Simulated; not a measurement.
The band gap in a series of structures.

Cell A: TaNO (P2₁/c), 12 atoms in the cell, k-point mesh 8×8×8 on the run's own vectors.
```xyz
12
Lattice="5.0032 0.0000 -0.0070 0.0000 5.0609 0.0000 -0.8740 0.0000 5.1466" Properties=species:S:1:pos:R:3 pbc="T T T"
Ta     0.8428     2.2986     3.6832
Ta     3.2863     2.7623     1.4564
Ta     2.8493     4.8290     4.0297
Ta     1.2798     0.2319     1.1099
N      1.3645     3.7655     5.0353
N      2.7646     1.2954     0.1043
N      2.3276     1.2351     2.6776
N      1.8015     3.8258     2.4620
O      0.0070     1.6451     1.7883
O      4.1221     3.4158     3.3513
O      4.5591     4.1756     0.7780
O     -0.4300     0.8853     4.3616
```

Cell B: TaNO (Pca2₁), 12 atoms in the cell; this is a structure built by hand that this text hasn't matched to a measured one, k-point mesh 8×8×8 on the run's own vectors.
```xyz
12
Lattice="0.0000 4.9020 0.0000 0.0000 0.0000 5.0301 5.1545 0.0000 0.0000" Properties=species:S:1:pos:R:3 pbc="T T T"
Ta     0.1464     1.3940     1.2042
Ta     5.0081     3.5081     3.7192
Ta     2.7236     3.5081     1.2042
Ta     2.4309     1.3940     3.7192
O      1.9148     0.3221     0.6159
O      3.2397     4.5799     3.1310
O      4.4921     4.5799     0.6159
O      0.6624     0.3221     3.1310
N      1.1995     2.6480    -0.0294
N      3.9550     2.2540     2.4856
N      3.7767     2.2540    -0.0294
N      1.3778     2.6480     2.4856
```

Cell C: TaNO (Imma), 6 atoms in the cell; this is a structure built by hand that this text hasn't matched to a measured one, k-point mesh 10×10×10 on the run's own vectors.
```xyz
6
Lattice="0.0000 -3.8346 0.0000 4.0791 0.0000 0.0000 -2.0396 1.9173 5.0545" Properties=species:S:1:pos:R:3 pbc="T T T"
Ta     2.0396    -2.8759     1.4151
Ta     0.0000     0.9586     3.6395
N      2.0396     0.9586     3.3910
O      2.0396    -0.9586     0.8298
N      0.0000    -2.8759     1.6635
O      0.0000    -0.9586     4.2247
```

All numbers come from an electronic-structure code, plane waves with PAW, its PAW set soft_1, cutoff 500 eV. The structures are at rest with PBE; other levels are single points on them. Neutral cells; Fermi-Dirac smearing of at most 0.05 eV in the solids, energies taken to zero width. The lattices are those relaxed with PBE, so at other levels the solids can be strained. Cells are local rest points, mostly with their start's symmetry. The runs are scalar-relativistic, without spin-orbit coupling. A dispersion term ran beside these levels; it doesn't touch the electrons. Gaps are highest filled to lowest empty Kohn-Sham level on the run's k-point mesh, states of defects and surfaces included; edges off the mesh make the true gap smaller, and under 0.08 eV counts as none; a gap is called direct where the least direct separation is within 0.02 eV of it.

Question: Give the band gap (eV) at the level r2SCAN, cell by cell.

Answer: 
```json
[
 {"system": "A", "r2SCAN": "2.32 (indirect)"},
 {"system": "B", "r2SCAN": "2.18 (direct)"},
 {"system": "C", "r2SCAN": "1.31 (direct)"}
]
```

With r2SCAN the value is lowest for C and highest for A.
